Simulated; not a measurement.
We consider antifluorite Li2Te, described by Hartree–Fock (PAW).

Run with plane-wave cutoff 460 eV, 8×8×8 k mesh, Fermi–Dirac smearing 0.01 eV, scalar-relativistic PAW data made under PBE.

Energies at three volumes about the minimum:

```
V (Å³/atom)  E − E_lowest (meV/atom)
-----------  -----------------------
24.617                          0.39
24.988                          0.00
25.613                          1.17
```

Q: Fit a parabola by hand: where is the minimum, what lattice constant follows, and what is the bulk modulus?

A: Slopes: (0.00 − 0.39)/(24.988 − 24.617) = -1.051 and (1.17 − 0.00)/(25.613 − 24.988) = 1.872 meV/Å³. Curvature E″ = 2 × (1.872 − (-1.051))/(25.613 − 24.617) = 5.869 meV/Å⁶. From the middle of the first interval, the slope vanishes at V0 = 24.8025 − (-1.051)/5.869 = 24.982 Å³/atom. B = V0 E″ = 24.982 × 5.869 meV/Å³ × 0.1602 GPa per meV/Å³ = 23.5 GPa. With 12 atoms in the cube, a = (12 × 24.982)^(1/3) = 6.693 Å. The full Birch–Murnaghan fit to all volumes gives V0 = 24.975 Å³/atom and B0 = 24.0 GPa.

Measured, for comparison: lattice constant a 6.517 Å (temperature not stated, no zero-point or thermal correction; as tabulated in Syrotyuk et al. (2015), arXiv:1510.06546).
